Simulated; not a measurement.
We look at the energy of the reaction between neutral defects in BN (zinc blende, F-43m). Reaction: cell B + 3 Be (hcp) → cell A + 3 B (R-3m). Negative: the products are lower in energy.

Cell A: a supercell of 64 sites of BN (zinc blende, F-43m) with four times Be on a B site (4 N at 1.65 Å); the closest two of these centres are 4.4 Å apart, the farthest 4.4 Å; spin state with PBE: run without spin, k-point mesh 3×3×3.
```yaml
crystal:
  lattice:
    - [7.24822, 0.00000, 0.00000]
    - [0.00000, 7.24822, 0.00000]
    - [0.00000, 0.00000, 7.24822]
  atoms:
    - { symbol: B, position: [0.00047, 0.99826, 0.00042] }
    - { symbol: N, position: [0.12510, 0.12490, 0.12490] }
    - { symbol: B, position: [0.99820, 0.25180, 0.25180] }
    - { symbol: N, position: [0.11909, 0.38314, 0.36853] }
    - { symbol: B, position: [0.25174, 0.00042, 0.24953] }
    - { symbol: N, position: [0.38147, 0.11909, 0.36686] }
    - { symbol: B, position: [0.24958, 0.24953, 0.99826] }
    - { symbol: N, position: [0.37350, 0.37492, 0.12581] }
    - { symbol: B, position: [0.99942, 0.00169, 0.50168] }
    - { symbol: N, position: [0.11838, 0.11838, 0.63162] }
    - { symbol: B, position: [0.00169, 0.24832, 0.75058] }
    - { symbol: N, position: [0.13091, 0.36686, 0.86853] }
    - { symbol: B, position: [0.24832, 0.99942, 0.74831] }
    - { symbol: N, position: [0.37508, 0.12419, 0.87350] }
    - { symbol: Be, position: [0.25023, 0.25023, 0.49977] }
    - { symbol: N, position: [0.38314, 0.38147, 0.63091] }
    - { symbol: Be, position: [0.99977, 0.49977, 0.99977] }
    - { symbol: N, position: [0.13162, 0.63162, 0.13162] }
    - { symbol: B, position: [0.00168, 0.75058, 0.24831] }
    - { symbol: N, position: [0.12419, 0.87650, 0.37492] }
    - { symbol: B, position: [0.24831, 0.50168, 0.25058] }
    - { symbol: N, position: [0.37492, 0.62419, 0.37650] }
    - { symbol: B, position: [0.25058, 0.74831, 0.00168] }
    - { symbol: N, position: [0.37650, 0.87492, 0.12419] }
    - { symbol: B, position: [0.00042, 0.50047, 0.49826] }
    - { symbol: N, position: [0.12490, 0.62510, 0.62490] }
    - { symbol: B, position: [0.99826, 0.74958, 0.74953] }
    - { symbol: N, position: [0.12581, 0.87350, 0.87492] }
    - { symbol: B, position: [0.25180, 0.49820, 0.75180] }
    - { symbol: N, position: [0.36853, 0.61909, 0.88314] }
    - { symbol: B, position: [0.24953, 0.75174, 0.50042] }
    - { symbol: N, position: [0.36686, 0.88147, 0.61909] }
    - { symbol: B, position: [0.50169, 0.00168, 0.99942] }
    - { symbol: N, position: [0.61838, 0.13162, 0.11838] }
    - { symbol: B, position: [0.49942, 0.24831, 0.24832] }
    - { symbol: N, position: [0.62419, 0.37350, 0.37508] }
    - { symbol: Be, position: [0.75023, 0.99977, 0.25023] }
    - { symbol: N, position: [0.88147, 0.13091, 0.38314] }
    - { symbol: B, position: [0.74832, 0.25058, 0.00169] }
    - { symbol: N, position: [0.86686, 0.36853, 0.13091] }
    - { symbol: B, position: [0.49820, 0.99820, 0.49820] }
    - { symbol: N, position: [0.62510, 0.12510, 0.62510] }
    - { symbol: B, position: [0.50047, 0.25174, 0.74958] }
    - { symbol: N, position: [0.62581, 0.37650, 0.87508] }
    - { symbol: B, position: [0.74958, 0.00047, 0.75174] }
    - { symbol: N, position: [0.87508, 0.12581, 0.87650] }
    - { symbol: B, position: [0.75174, 0.24958, 0.50047] }
    - { symbol: N, position: [0.87650, 0.37508, 0.62581] }
    - { symbol: B, position: [0.49826, 0.50042, 0.00047] }
    - { symbol: N, position: [0.62490, 0.62490, 0.12510] }
    - { symbol: B, position: [0.50042, 0.74953, 0.25174] }
    - { symbol: N, position: [0.61909, 0.86686, 0.38147] }
    - { symbol: B, position: [0.74953, 0.49826, 0.24958] }
    - { symbol: N, position: [0.87492, 0.62581, 0.37350] }
    - { symbol: B, position: [0.75180, 0.75180, 0.99820] }
    - { symbol: N, position: [0.88314, 0.86853, 0.11909] }
    - { symbol: B, position: [0.50168, 0.49942, 0.50169] }
    - { symbol: N, position: [0.63162, 0.61838, 0.61838] }
    - { symbol: Be, position: [0.49977, 0.75023, 0.75023] }
    - { symbol: N, position: [0.63091, 0.88314, 0.88147] }
    - { symbol: B, position: [0.75058, 0.50169, 0.74832] }
    - { symbol: N, position: [0.86853, 0.63091, 0.86686] }
    - { symbol: B, position: [0.74831, 0.74832, 0.49942] }
    - { symbol: N, position: [0.87350, 0.87508, 0.62419] }
```

Cell B: a supercell of 64 sites of BN (zinc blende, F-43m) with Be on a B site (4 N at 1.66 Å); an odd number of electrons; spin state with PBE: no moments, k-point mesh 3×3×3.
```
CELL_PARAMETERS angstrom
      7.24822     0.00000     0.00000
      0.00000     7.24822     0.00000
      0.00000     0.00000     7.24822
ATOMIC_POSITIONS crystal
  B  0.00017 0.99983 0.99968
  N  0.12478 0.12625 0.12375
  B  0.00017 0.25032 0.25017
  N  0.12514 0.37497 0.37514
  B  0.24803 0.99983 0.25017
  N  0.37486 0.12503 0.37514
  B  0.25000 0.25000 0.00000
  N  0.37522 0.37375 0.12375
  B  0.00017 0.99983 0.49803
  N  0.12514 0.12503 0.62486
  B  0.00017 0.24968 0.74983
  N  0.12478 0.37375 0.87625
  B  0.25197 0.99983 0.74983
  N  0.37522 0.12625 0.87625
  B  0.25000 0.25000 0.50000
  N  0.37486 0.37497 0.62486
  B  0.00017 0.50017 0.00032
  N  0.12514 0.62514 0.12497
  B  0.00017 0.75197 0.25017
  N  0.11808 0.88192 0.36808
  B  0.25197 0.50017 0.25017
  N  0.38192 0.61808 0.36808
  B  0.25000 0.75000 0.00000
  N  0.37486 0.87486 0.12497
  B  0.00017 0.50017 0.50197
  N  0.11808 0.61808 0.63192
  B  0.00017 0.74803 0.74983
  N  0.12514 0.87486 0.87503
  B  0.24803 0.50017 0.74983
  N  0.37486 0.62514 0.87503
  Be 0.25000 0.75000 0.50000
  N  0.38192 0.88192 0.63192
  B  0.49983 0.99983 0.00032
  N  0.62495 0.12495 0.12505
  B  0.49983 0.24968 0.25017
  N  0.62625 0.37375 0.37478
  B  0.74968 0.99983 0.25017
  N  0.87375 0.12625 0.37478
  B  0.75000 0.25000 0.00000
  N  0.87505 0.37505 0.12505
  B  0.49983 0.99983 0.50197
  N  0.62625 0.12625 0.62522
  B  0.49983 0.25032 0.74983
  N  0.62495 0.37505 0.87495
  B  0.75032 0.99983 0.74983
  N  0.87505 0.12495 0.87495
  B  0.75000 0.25000 0.50000
  N  0.87375 0.37375 0.62522
  B  0.49983 0.50017 0.99968
  N  0.62625 0.62478 0.12375
  B  0.49983 0.74803 0.25017
  N  0.62503 0.87486 0.37514
  B  0.75032 0.50017 0.25017
  N  0.87497 0.62514 0.37514
  B  0.75000 0.75000 0.00000
  N  0.87375 0.87522 0.12375
  B  0.49983 0.50017 0.49803
  N  0.62503 0.62514 0.62486
  B  0.49983 0.75197 0.74983
  N  0.62625 0.87522 0.87625
  B  0.74968 0.50017 0.74983
  N  0.87375 0.62478 0.87625
  B  0.75000 0.75000 0.50000
  N  0.87497 0.87486 0.62486
```

Reference: B (R-3m), 12 atoms in the cell, k-point mesh 8×8×8 on the run's own vectors. Conventional cell: a = 4.8984 Å, b = 4.8984 Å, c = 12.5457 Å, α = 90.00°, β = 90.00°, γ = 120.00°.

Reference: Be (hcp, P6₃/mmc), 2 atoms in the cell, k-point mesh 30×30×16 on the run's own vectors. Conventional cell: a = b = 2.2641 Å, c = 3.5626 Å, α = β = 90.00°, γ = 120.00°.

All numbers come from an electronic-structure code, plane waves with PAW, its PAW set soft_1, cutoff 500 eV. The structures are at rest with PBE, within the held lattices; other levels are single points on them. Neutral cells; Fermi-Dirac smearing of at most 0.10 eV in the solids, energies taken to zero width. The lattices are those relaxed with PBE, so at other levels the solids can be strained. Larger cells are relaxed from a start prepared with the learned potential CHGNet, on a coarser mesh till forces fall under 0.03 eV/Å, which some starts already meet. A dispersion term (D3(BJ), or D4 for r2SCAN) was computed beside these levels and is taken off wherever the name lacks it. Space groups of crystals are read within 0.01 Å. No zero-point or thermal terms. Cells are local rest points, mostly with their start's symmetry. No correction for cell size.

**Question.** What value does r2SCAN give?

**Answer.** 7.22 eV, for cell B + 3 Be (hcp) → cell A + 3 B (R-3m).
